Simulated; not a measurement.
Start of a relaxation of (SrTiO3)8/(KTaO3)1 cubic perovskite (001) superlattice on KTaO3 (untilted, as the cell's symmetry holds it, where a distortion can lie lower):

```xyz
45
Lattice="4.0246 0.0000 0.0000 0.0000 4.0246 0.0000 0.0000 0.0000 34.9990" Properties=species:S:1:pos:R:3 pbc="T T T"
Sr     0.0000     0.0000     0.0000
O      2.0123     2.0123     0.0000
Ti     2.0123     2.0123     1.9359
O      2.0123     0.0000     1.9359
O      0.0000     2.0123     1.9359
Sr     0.0000     0.0000     3.8718
O      2.0123     2.0123     3.8718
Ti     2.0123     2.0123     5.8077
O      2.0123     0.0000     5.8077
O      0.0000     2.0123     5.8077
Sr     0.0000     0.0000     7.7436
O      2.0123     2.0123     7.7436
Ti     2.0123     2.0123     9.6795
O      2.0123     0.0000     9.6795
O      0.0000     2.0123     9.6795
Sr     0.0000     0.0000    11.6154
O      2.0123     2.0123    11.6154
Ti     2.0123     2.0123    13.5513
O      2.0123     0.0000    13.5513
O      0.0000     2.0123    13.5513
Sr     0.0000     0.0000    15.4872
O      2.0123     2.0123    15.4872
Ti     2.0123     2.0123    17.4231
O      2.0123     0.0000    17.4231
O      0.0000     2.0123    17.4231
Sr     0.0000     0.0000    19.3590
O      2.0123     2.0123    19.3590
Ti     2.0123     2.0123    21.2949
O      2.0123     0.0000    21.2949
O      0.0000     2.0123    21.2949
Sr     0.0000     0.0000    23.2308
O      2.0123     2.0123    23.2308
Ti     2.0123     2.0123    25.1667
O      2.0123     0.0000    25.1667
O      0.0000     2.0123    25.1667
Sr     0.0000     0.0000    27.1026
O      2.0123     2.0123    27.1026
Ti     2.0123     2.0123    29.0385
O      2.0123     0.0000    29.0385
O      0.0000     2.0123    29.0385
K      0.0000     0.0000    31.0126
O      2.0123     2.0123    31.0126
Ta     2.0123     2.0123    33.0249
O      2.0123     0.0000    33.0249
O      0.0000     2.0123    33.0249
```

All values below come from PBE (plane waves to 420 eV, PAW). No spin–orbit coupling; the runs are not spin-polarised. Its k-point mesh 9×9×1, Fermi–Dirac width 0.05 eV.

Held fixed: cell quantities a, b, angles; free forces relaxed under 0.02 eV/Å.

### Question
What does it relax into, and how much energy is released?

### Answer
The energy falls by 0.727 eV, and the end has space group P4mm, which the start had and the run cannot lower.

```xyz
45
Lattice="4.0246 0.0000 0.0000 0.0000 4.0246 0.0000 0.0000 0.0000 35.2628" Properties=species:S:1:pos:R:3 pbc="T T T"
Sr     0.0000     0.0000     0.1116
O      2.0123     2.0123    -0.0288
Ti     2.0123     2.0123     1.9963
O      2.0123     0.0000     1.9252
O      0.0000     2.0123     1.9252
Sr     0.0000     0.0000     3.9655
O      2.0123     2.0123     3.8709
Ti     2.0123     2.0123     5.9032
O      2.0123     0.0000     5.8228
O      0.0000     2.0123     5.8228
Sr     0.0000     0.0000     7.8559
O      2.0123     2.0123     7.7718
Ti     2.0123     2.0123     9.8055
O      2.0123     0.0000     9.7232
O      0.0000     2.0123     9.7232
Sr     0.0000     0.0000    11.7546
O      2.0123     2.0123    11.6726
Ti     2.0123     2.0123    13.7067
O      2.0123     0.0000    13.6240
O      0.0000     2.0123    13.6240
Sr     0.0000     0.0000    15.6554
O      2.0123     2.0123    15.5736
Ti     2.0123     2.0123    17.6074
O      2.0123     0.0000    17.5247
O      0.0000     2.0123    17.5247
Sr     0.0000     0.0000    19.5575
O      2.0123     2.0123    19.4745
Ti     2.0123     2.0123    21.5065
O      2.0123     0.0000    21.4245
O      0.0000     2.0123    21.4245
Sr     0.0000     0.0000    23.4638
O      2.0123     2.0123    23.3751
Ti     2.0123     2.0123    25.3992
O      2.0123     0.0000    25.3190
O      0.0000     2.0123    25.3190
Sr     0.0000     0.0000    27.3852
O      2.0123     2.0123    27.2754
Ti     2.0123     2.0123    29.2585
O      2.0123     0.0000    29.1639
O      0.0000     2.0123    29.1639
K      0.0000     0.0000    31.1260
O      2.0123     2.0123    31.2795
Ta     2.0123     2.0123    33.2121
O      2.0123     0.0000    33.3366
O      0.0000     2.0123    33.3366
```
